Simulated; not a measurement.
Unnamed-code run on Ag (Fm-3m, 1 atom in the cell): self-consistent single point

Level of theory: PBE, PAW files (plane waves; the unnamed code).

Input as run:

Unnamed-code input:
```yaml
crystal:
  lattice:
    - [0.000000, 2.001286, 2.001286]
    - [2.001286, 0.000000, 2.001286]
    - [2.001286, 2.001286, 0.000000]
  atoms:
    - { symbol: Ag, position: [0.000000, 0.000000, 0.000000] }
basis:
  ecutwfc: 30.9 Ry
kpoints:
  mp_grid: { grid: [14, 14, 14] }
hamiltonian:
  xc: pbe
  pseudopotentials: { paw: { folder: ./paw }, kind: paw }
scf:
  occupations: { method: gaussian, width: 0.02 Ry }
output:
  forces: true
  eigenvalues: true
  stress: true
```

Output, abridged:

```
WARN dft: RAYON_NUM_THREADS=1 ignored (pool sized by the plan → 1); use --threads N
Pseudopotentials: kind: paw
Pseudopotential: Ag, paw, valence charge 19
Crystal: 1 atoms, lattice volume = 16.031 Å³
Basis set: ecut = 420.4159175005146 eV, 331 PW (Γ), exchange–correlation on 40×40×40 points (8 copies of the dense FFT grid, shifted against one another)
Bands: 14, of which v1, the nominal top of the filled ones, is band 10 counted from 1 (9 counted from 0)
Symmetry: 48 space group operations
Space group: Fm-3m (ITA 225), of the structure as read, at distance tolerance 2.5e-5 Å
k-points: 104 of 2744
Initial density: superposition of atomic densities (chi_scale 0.1, normalization cell)
Initial wavefunctions: pseudopotential atomic-orbital guess
Eigensolver: davidson
Functional: x = pbe(κ = 0.804, μ = 0.2195149727645171), c = pbe(β = 0.06672455060314922)
SCF iter   1: F=—  HF=-7590.809308 eV  |F-HF|=—  |Δ(HF+E_count)|=         —  Δρ=7.43e-2  dr2=9.23e-1  ethr=3.10e-3  ⟨swp⟩=4.7  Hψ=6915  notcnv=0
all-band conjugate gradients solve this SCF's bands
preconditioner: auto → none
SCF iter   2: F=—  HF=-7590.584874 eV  |F-HF|=—  |Δ(HF+E_count)|=   2.24e-1  Δρ=2.76e-2  dr2=1.27e-1  ethr=3.10e-3  ⟨swp⟩=2.6  Hψ=2943  notcnv=0  defer=28
SCF iter   3: F=—  HF=-7590.550577 eV  |F-HF|=—  |Δ(HF+E_count)|=   3.43e-2  Δρ=6.10e-3  dr2=3.77e-3  ethr=6.70e-4  ⟨swp⟩=1.9  Hψ=1810  notcnv=0  defer=28
SCF iter   4: F=—  HF=-7590.551473 eV  |F-HF|=—  |Δ(HF+E_count)|=   8.96e-4  Δρ=1.41e-3  dr2=2.41e-4  ethr=1.98e-5  ⟨swp⟩=2.6  Hψ=2783  notcnv=0  defer=28
SCF iter   5: F=—  HF=-7590.551471 eV  |F-HF|=—  |Δ(HF+E_count)|=   1.44e-6  Δρ=3.67e-5  dr2=6.86e-8  ethr=1.27e-6  ⟨swp⟩=2.8  Hψ=2410  notcnv=0  defer=28
SCF iter   6: F=—  HF=-7590.551477 eV  |F-HF|=—  |Δ(HF+E_count)|=   5.79e-6  Δρ=5.54e-6  dr2=4.55e-9  ethr=3.61e-10  ⟨swp⟩=3.3  Hψ=5726  notcnv=0
SCF iter   7: F=-7590.551477 eV  HF=-7590.551477 eV  |F-HF|=2.73e-12  |Δ(HF+E_count)|=  8.28e-11  Δρ=2.07e-7  dr2=3.50e-12  ethr=2.39e-11  ⟨swp⟩=1.8  Hψ=4114  notcnv=0
SCF 1 converged in 7 iterations: F = -7590.551477 eV  dr2 = 3.50e-12
SCF converged after 7 iterations
Free energy (F): -7590.551477 eV
Harris-Foulkes:  -7590.551477 eV  (|F-HF|=2.73e-12)
Internal energy: -7590.542085 eV  (E = F + TS)
E sigma→0 (E₀):  -7590.546781 eV
Entropy (-TS):   -0.009392 eV (-9.392 meV/atom)
Fermi energy:    18.652349 eV
--- Per-component energies (eV) ---
  E_band       = -212.424777
  E_kinetic    = 468.762929
  E_local      = -1986.695189  (includes V_loc(G=0)·N_el)
  E_nonlocal   = 31.628540
  E_hartree    = 988.004642
  E_xc         = -159.758762
  E_vxc        = -202.303322  (∫ρ·V_xc dr)
  E_paw        = -3955.228929  (= ΣΔE_a)
  E_vpaw       = -499.827438  (= ΣTr[D̂ρ^β])
  E_aug_tail   = 0.000338  (compensation charges beyond the density's cutoff)
  E_ewald      = -2977.255653
  E_smearing   = -0.009392  (= −TS)
  E_closure    = -0.000000  (closes the sum)
  Σ components = -7590.551477   (vs F -7590.551477, Δ=0.00e0)
--- Forces (eV/Å), atoms counted from 1 ---
  atom   1  Ag     0.00000000     0.00000000     0.00000000
  max |Σ_I F_I| component: 1.44e-32 eV/Å
--- Stress (GPa, compression-positive) ---
       13.386593       0.000000       0.000000
        0.000000      13.386593       0.000000
       -0.000000       0.000000      13.386593
  P = ⅓ Tr σ = 13.3866 GPa (133.866 kbar)
  The stress holds the Pulay correction. Without it, at fixed plane waves, as pw.x and ABINIT print it: P = 13.2827 GPa
--- Band table (eV; the first three rows and the last of 104) ---
  k-point 0: bands = ["-73.4515", "-36.8130", "-36.8130", "-36.8130", "10.4397", "13.6662", "13.6662", "13.6662", "14.8253", "14.8253", "34.6829", "38.5910", "38.5910", "38.5910"]
  k-point 1: bands = ["-73.4503", "-36.8234", "-36.8145", "-36.8145", "10.6075", "13.6249", "13.7148", "13.7148", "14.8065", "14.8065", "34.7445", "37.3688", "38.6966", "38.6966"]
  k-point 2: bands = ["-73.4471", "-36.8526", "-36.8189", "-36.8189", "11.0758", "13.5491", "13.8266", "13.8266", "14.7843", "14.7843", "34.1132", "35.8115", "38.9474", "38.9474"]
  k-point 103: bands = ["-73.4203", "-36.9655", "-36.9391", "-36.8940", "12.5997", "12.9956", "13.7420", "14.8813", "15.9494", "23.9788", "25.8150", "26.0984", "27.3356", "40.6479"]
```

The run converged in 7 iterations.

The starting cell comes from a database of computed structures (which also holds hypothetical and non-ambient phases and stackings), without a prior relaxation at this level. Its lattice was rescaled by a random factor within 2.5 % of one. With a pressure of about 13 GPa the cell is away from its equilibrium volume at this level. The unnamed code's pressure includes its estimate of the finite-basis (Pulay) stress.
